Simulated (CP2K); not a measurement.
CP2K run on SiC (P6_3mc, 4 atoms in the cell): self-consistent single point.

Level of theory: PBEsol, GPW, DZVP-MOLOPT-SR-GTH basis, GTH-PBE potentials (GTH_POTENTIALS) in CP2K 2026.2.

```yaml
crystal:
  lattice:
    - [3.07351, 0.00000, 0.00000]
    - [-1.53676, 2.66174, 0.00000]
    - [0.00000, 0.00000, 5.04525]
  atoms:
    - { symbol: Si, position: [0.33333, 0.66667, 0.49960] }
    - { symbol: Si, position: [0.66667, 0.33333, 0.99960] }
    - { symbol: C, position: [0.33333, 0.66667, 0.87540] }
    - { symbol: C, position: [0.66667, 0.33333, 0.37540] }
```

Reference input (self-consistent single point, DFT PBE, GPW, DZVP-MOLOPT-SR-GTH basis, GTH-PBE potentials (GTH_POTENTIALS)): CUTOFF = 400 Ry; REL_CUTOFF = 60 Ry; SMEAR/METHOD = FERMI_DIRAC; ELECTRONIC_TEMPERATURE = 232.09 K; KPOINTS/SCHEME = MONKHORST-PACK 6 6 4; GAMMA_CENTERED = T; XC_FUNCTIONAL = PBE; Si/BASIS_SET = DZVP-MOLOPT-SR-GTH-q4; Si/POTENTIAL = GTH-PBE-q4; C/BASIS_SET = DZVP-MOLOPT-SR-GTH-q4; C/POTENTIAL = GTH-PBE-q4; METHOD = GPW. This run's input differs from it in these lines:

```diff
@@ -44,3 +44,6 @@
     &XC
-      &XC_FUNCTIONAL PBE
+      &XC_FUNCTIONAL
+        &PBE
+          PARAMETRIZATION PBESOL
+        &END PBE
       &END XC_FUNCTIONAL
```

Output, abridged:

```
 SCF WAVEFUNCTION OPTIMIZATION

  Step     Update method      Time    Convergence         Total energy    Change
     1 NoMix/Diag. 0.40E+00      -     1.46132232       -19.4946753149 -1.95E+01
     2 Broy./Diag. 0.40E+00      -     0.06921034       -18.5196548688  9.75E-01
     3 Broy./Diag. 0.40E+00      -     0.08567479       -18.9944268807 -4.75E-01
     4 Broy./Diag. 0.40E+00      -     0.00498312       -19.2542569112 -2.60E-01
     5 Broy./Diag. 0.40E+00      -     0.00147741       -19.2305533945  2.37E-02
     6 Broy./Diag. 0.40E+00      -     0.00041479       -19.2372458813 -6.69E-03
   [... 3 lines left out ...]
    10 Broy./Diag. 0.40E+00      -     0.00002206       -19.2521850471 -7.52E-05
    11 Broy./Diag. 0.40E+00      -     0.00000249       -19.2521708621  1.42E-05
    12 Broy./Diag. 0.40E+00      -     0.00000187       -19.2521457852  2.51E-05
    13 Broy./Diag. 0.40E+00      -     0.00000013       -19.2521421061  3.68E-06
  *** SCF run converged in    13 steps ***

  Overlap energy of the core charge distribution:               0.00000000499835
  Self energy of the core charge distribution:                -47.18600070981247
  Core Hamiltonian energy:                                     12.87456439355490
  Hartree energy:                                              21.11204599408625
  Exchange-correlation energy:                                 -6.05275178893539
  Electronic entropic energy:                                  -0.00000000000000
  Fermi energy:                                                 0.35717224457347

  Total energy:                                               -19.25214210610835
  Total energy (extrapolated to T->0):                        -19.25214210610835

                     Mulliken Population Analysis

   [... lines left out ...]

 STRESS| Analytical stress tensor [bar]
 STRESS|                        x                   y                   z
 STRESS|      x        2.06555262359E+04   2.03146547564E+00   2.70814940047E-06
 STRESS|      y        2.03146547564E+00   2.06584967154E+04  -1.64176264484E-01
 STRESS|      z        2.70814940047E-06  -1.64176264484E-01   2.14647561645E+04
 STRESS| 1/3 Trace                                             2.09262597053E+04
```

The run converged in 13 iterations. Against the reference run the pressure goes from 2.99 to 2.09 GPa, the largest force hardly changes (0.007 to 0.009 eV/Å) and the gap on the mesh goes from 2.333 to 2.161 eV.

The starting cell comes from a database of computed structures (which also holds hypothetical and non-ambient phases and stackings), without a prior relaxation at this level. Values carry the incompleteness of an atom-centred basis. The potentials were made for another functional than the one used.
